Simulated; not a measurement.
# Step by step: formation energy of SrLa3TiAl3O12 (P4mm) from the elements

Subject: the formation energy of SrLa3TiAl3O12 (P4mm) from the elements. Reaction: Ti (hcp) + 3 La (P6₃/mmc) + Sr (fcc) + 3 Al (fcc) + 6 O2 (gas) → SrLa3TiAl3O12 (P4mm). Negative: the products are lower in energy. The value is per atom of the solid.

SrLa3TiAl3O12 (P4mm), 20 atoms in the cell; this is a structure built by hand that this text hasn't matched to a measured one; spin state with PBE: run without spin. Conventional cell: a = 3.8453 Å, b = 3.8453 Å, c = 15.4176 Å, α = 90.00°, β = 90.00°, γ = 90.00°.

The program with PAW potentials; structures come from PBE relaxations, nuclei static, no net charge. The program runs with its default PAW set. Other levels take these structures. The lattices are those relaxed with PBE, so at other levels the solids can be strained. Larger cells are relaxed from a start prepared with the learned potential CHGNet, on a coarser mesh till forces fall under 0.03 eV/Å, which some starts already meet. A dispersion term (D3(BJ), or D4 for r2SCAN) was computed beside these levels and is taken off wherever the name lacks it. The runs are scalar-relativistic, without spin-orbit coupling.

Total energies of the cells in eV, at zero smearing width. They compare only within one column; the weights balance every element.

```tsv
cell	atoms	weight	r2SCAN
SrLa3TiAl3O12 (P4mm)	20	+2	-33337.78023
Ti (hcp)	2	−1	-5008.73695
La (P6₃/mmc)	4	−3/2	-25058.70874
Sr (fcc)	1	−2	-3555.11296
Al (fcc)	1	−6	-540.40590
O2 (gas)	2	−12	-1131.96020
```

r2SCAN: 2 × (-33337.78023) − (-5008.73695) − 3/2 × (-25058.70874) − 2 × (-3555.11296) − 6 × (-540.40590) − 12 × (-1131.96020) = -142.577 eV; dividing by 40 atoms gives -3.56 eV/atom.

What follows from the r2SCAN value: A formula unit of SrLa3TiAl3O12 has 20 atoms, so it forms with -3.5644 × 20 = -71.288 eV, or -6878.2 kJ/mol at 96.485 kJ/mol per eV.
